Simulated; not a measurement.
Partial pair distribution functions of a relaxed model of amorphous gallium oxide (Ga40O60), broadened by 0.06 Å; density 5.14 g/cm³. Calculation: PBE, scalar-relativistic without spin-orbit coupling (plane waves to 420 eV, PAW).

The cell was made by melting and quenching with the CHGNet potential and then relaxed with DFT. O atoms were pushed apart under 1.9 Å during the dynamics, to hinder bonds among them. The hot cell started wider than the set density and was brought back towards it in steps. It is the lowest in DFT energy of 4 quenches. It is a model cell: composition and starting density were chosen by hand, and all elements were melted together. No dispersion term was used. A short ab initio anneal came between quench and relaxation. Its density started from a set value of 5.09 and ended at 5.14 g/cm³. Cooling (nominally 350 K/ps over its main leg) ran many orders faster than in experiment, which tends to leave more defects and strain. One small periodic cell is one sample of the glass; other quenches scatter about these values. Volume and shape were free in the relaxation.

```json
[
 {"r (Å)": "1.60", "g Ga-O": "0.00", "g Ga-Ga": "0.00", "g O-O": "0.00"},
 {"r (Å)": "1.70", "g Ga-O": "0.30", "g Ga-Ga": "0.00", "g O-O": "0.00"},
 {"r (Å)": "1.80", "g Ga-O": "3.89", "g Ga-Ga": "0.00", "g O-O": "0.00"},
 {"r (Å)": "1.90", "g Ga-O": "8.36", "g Ga-Ga": "0.00", "g O-O": "0.00"},
 {"r (Å)": "2.00", "g Ga-O": "4.83", "g Ga-Ga": "0.00", "g O-O": "0.00"},
 {"r (Å)": "2.10", "g Ga-O": "1.70", "g Ga-Ga": "0.00", "g O-O": "0.00"},
 {"r (Å)": "2.20", "g Ga-O": "0.55", "g Ga-Ga": "0.00", "g O-O": "0.00"},
 {"r (Å)": "2.30", "g Ga-O": "0.12", "g Ga-Ga": "0.00", "g O-O": "0.00"},
 {"r (Å)": "2.40", "g Ga-O": "0.04", "g Ga-Ga": "0.00", "g O-O": "0.12"},
 {"r (Å)": "2.50", "g Ga-O": "0.10", "g Ga-Ga": "0.00", "g O-O": "0.65"},
 {"r (Å)": "2.60", "g Ga-O": "0.08", "g Ga-Ga": "0.00", "g O-O": "1.19"},
 {"r (Å)": "2.70", "g Ga-O": "0.12", "g Ga-Ga": "0.09", "g O-O": "2.06"},
 {"r (Å)": "2.80", "g Ga-O": "0.23", "g Ga-Ga": "0.69", "g O-O": "2.87"},
 {"r (Å)": "2.90", "g Ga-O": "0.28", "g Ga-Ga": "1.14", "g O-O": "2.99"},
 {"r (Å)": "3.00", "g Ga-O": "0.34", "g Ga-Ga": "1.39", "g O-O": "2.78"},
 {"r (Å)": "3.10", "g Ga-O": "0.50", "g Ga-Ga": "2.32", "g O-O": "2.03"},
 {"r (Å)": "3.20", "g Ga-O": "0.58", "g Ga-Ga": "2.81", "g O-O": "1.38"},
 {"r (Å)": "3.30", "g Ga-O": "0.69", "g Ga-Ga": "3.50", "g O-O": "1.08"},
 {"r (Å)": "3.40", "g Ga-O": "0.77", "g Ga-Ga": "3.22", "g O-O": "0.99"},
 {"r (Å)": "3.50", "g Ga-O": "0.80", "g Ga-Ga": "2.21", "g O-O": "0.70"},
 {"r (Å)": "3.60", "g Ga-O": "1.09", "g Ga-Ga": "1.32", "g O-O": "0.47"},
 {"r (Å)": "3.70", "g Ga-O": "1.23", "g Ga-Ga": "0.75", "g O-O": "0.62"},
 {"r (Å)": "3.80", "g Ga-O": "1.24", "g Ga-Ga": "0.54", "g O-O": "0.71"},
 {"r (Å)": "3.90", "g Ga-O": "1.16", "g Ga-Ga": "0.38", "g O-O": "0.87"},
 {"r (Å)": "4.00", "g Ga-O": "1.10", "g Ga-Ga": "0.24", "g O-O": "0.78"},
 {"r (Å)": "4.10", "g Ga-O": "1.09", "g Ga-Ga": "0.46", "g O-O": "0.63"},
 {"r (Å)": "4.20", "g Ga-O": "1.33", "g Ga-Ga": "0.66", "g O-O": "0.65"},
 {"r (Å)": "4.30", "g Ga-O": "1.47", "g Ga-Ga": "0.60", "g O-O": "0.51"},
 {"r (Å)": "4.40", "g Ga-O": "1.59", "g Ga-Ga": "0.44", "g O-O": "0.48"},
 {"r (Å)": "4.50", "g Ga-O": "1.58", "g Ga-Ga": "0.67", "g O-O": "0.52"},
 {"r (Å)": "4.60", "g Ga-O": "1.68", "g Ga-Ga": "0.74", "g O-O": "0.78"},
 {"r (Å)": "4.70", "g Ga-O": "1.17", "g Ga-Ga": "0.79", "g O-O": "0.87"},
 {"r (Å)": "4.80", "g Ga-O": "1.14", "g Ga-Ga": "0.71", "g O-O": "0.92"},
 {"r (Å)": "4.90", "g Ga-O": "0.99", "g Ga-Ga": "0.89", "g O-O": "0.93"},
 {"r (Å)": "5.00", "g Ga-O": "0.88", "g Ga-Ga": "0.92", "g O-O": "1.28"},
 {"r (Å)": "5.10", "g Ga-O": "0.82", "g Ga-Ga": "0.97", "g O-O": "1.26"},
 {"r (Å)": "5.20", "g Ga-O": "0.76", "g Ga-Ga": "1.01", "g O-O": "1.31"},
 {"r (Å)": "5.30", "g Ga-O": "0.75", "g Ga-Ga": "1.00", "g O-O": "1.30"}
]
```

Within 2.34 Å each Ga has 4.60 O neighbours on average.
